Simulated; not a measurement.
A structure of fcc La (1 1 1) on Si0.75Ge0.25, ordered (1 1 1) (film strained to the substrate, faces as cut) off equilibrium:

```xyz
26
Lattice="3.9121 0.0000 0.0094 -3.9121 6.7762 0.0120 -0.2675 1.7712 24.5068" Properties=species:S:1:pos:R:3 pbc="T T T"
Ge     0.4539     0.3294     2.0623
Ge     0.3751     2.4907     5.2545
Ge     0.3701     4.7412     8.4568
Ge    -3.5389     6.9971    11.6598
Ge     0.3769     2.4423    14.9355
Si    -1.5051     3.7186     2.0293
Si     0.4539     4.8098     1.1384
Si     2.4129     1.5064     1.1168
Si    -1.5799     5.8712     5.2719
Si    -3.5313     6.9699     4.4958
Si    -1.5732     3.6579     4.4128
Si     2.3269     1.3553     8.4567
Si     0.3721     2.4527     7.6766
Si    -1.5852     5.9050     7.6438
Si    -1.5808     3.6139    11.6400
Si     0.3763     4.7127    10.8730
Si     2.3314     1.3905    10.8311
Si    -1.5775     5.8266    14.9754
Si    -3.5343     6.9076    14.0923
Si    -1.5795     3.6202    14.0178
La     0.3766     6.9528    17.1714
La     2.3326     3.5697    17.1397
La     0.3433     4.5611    20.3067
La    -1.6119     7.9561    20.3063
La     0.1850     2.0932    23.4673
La    -1.7721     5.5008    23.4427
```

Method: PBE (plane waves to 420 eV, PAW). Spin–orbit coupling is left out; the runs are not spin-polarised. Its k-point mesh 9×5×1, Fermi–Dirac width 0.05 eV.

Task: What forces act on the atoms (eV/Å, in the order given), and what is the pressure?

Result: 
| atom | Fx | Fy | Fz |
|---|---|---|---|
| Ge1 | -0.040 | -0.049 | 0.221 |
| Ge2 | 0.050 | 0.030 | -0.163 |
| Ge3 | -0.004 | 0.001 | 0.012 |
| Ge4 | 0.013 | 0.026 | 0.026 |
| Ge5 | -0.018 | 0.045 | 0.057 |
| Si6 | -0.035 | -0.033 | 0.373 |
| Si7 | -0.028 | -0.003 | -0.023 |
| Si8 | -0.026 | -0.085 | 0.041 |
| Si9 | 0.027 | -0.020 | -0.137 |
| Si10 | 0.017 | 0.175 | -0.071 |
| Si11 | -0.007 | -0.054 | 0.044 |
| Si12 | 0.001 | -0.022 | -0.001 |
| Si13 | 0.016 | 0.091 | -0.074 |
| Si14 | 0.024 | -0.043 | 0.025 |
| Si15 | 0.001 | -0.018 | 0.055 |
| Si16 | -0.004 | 0.058 | 0.062 |
| Si17 | -0.011 | -0.123 | 0.155 |
| Si18 | -0.028 | -0.074 | -0.021 |
| Si19 | 0.022 | 0.121 | -0.458 |
| Si20 | 0.019 | -0.029 | -0.287 |
| La21 | -0.023 | -0.072 | 0.250 |
| La22 | -0.024 | -0.041 | 0.324 |
| La23 | -0.034 | -0.011 | -0.032 |
| La24 | -0.035 | -0.018 | -0.018 |
| La25 | 0.064 | 0.104 | -0.159 |
| La26 | 0.061 | 0.044 | -0.203 |

Pressure: -0.64 GPa.
